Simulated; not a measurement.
zinc blende AlAs, (110) cell, strained to GaAs -2.0% (held in plane at the lattice of GaAs strained by -2 %) (the substrate's cell is 0.1 % off cubic on its mesh, so the two in-plane strains differ): strain -1.67 and -1.77 % in plane, +1.08 % along the normal after relaxing.

```xyz
4
Lattice="3.9829 0.0000 0.0000 0.0000 5.6269 0.0000 0.0000 0.0000 4.0944" Properties=species:S:1:pos:R:3 pbc="T T T"
Al     0.0000    -0.0120     0.0000
As     1.9914     1.4188     0.0000
Al     1.9914     2.8014     2.0472
As     0.0000     4.2322     2.0472
```

Values marked by level come from PBE (plane waves to 420 eV, PAW); PBE with spin-orbit coupling (plane waves to 420 eV, PAW); HSE06 (plane waves to 420 eV, PAW); HSE06 with spin-orbit coupling (plane waves to 420 eV, PAW). Geometries and values that name no level are of the first. Values not marked SOC have no spin–orbit coupling; PBE gaps are too small against experiment. Its k-point mesh 8×6×8, Fermi–Dirac width 0.01 eV. HSE06 ran on meshes of its own (5×4×5, 4×3×4); its edges and gaps are taken over the mesh and over extra points off it, mostly where PBE has its edges.

All levels ran on one geometry.

```tsv
level	mesh	gap (eV)	valence edge over the mean potential (eV)	conduction edge (eV)
PBE	8×6×8	1.28	1.28	2.56
HSE06	5×4×5	1.91	0.83	2.75
PBE+SOC	8×6×8	1.20	1.36	2.56
HSE06+SOC	4×3×4	1.83	0.92	2.75
```
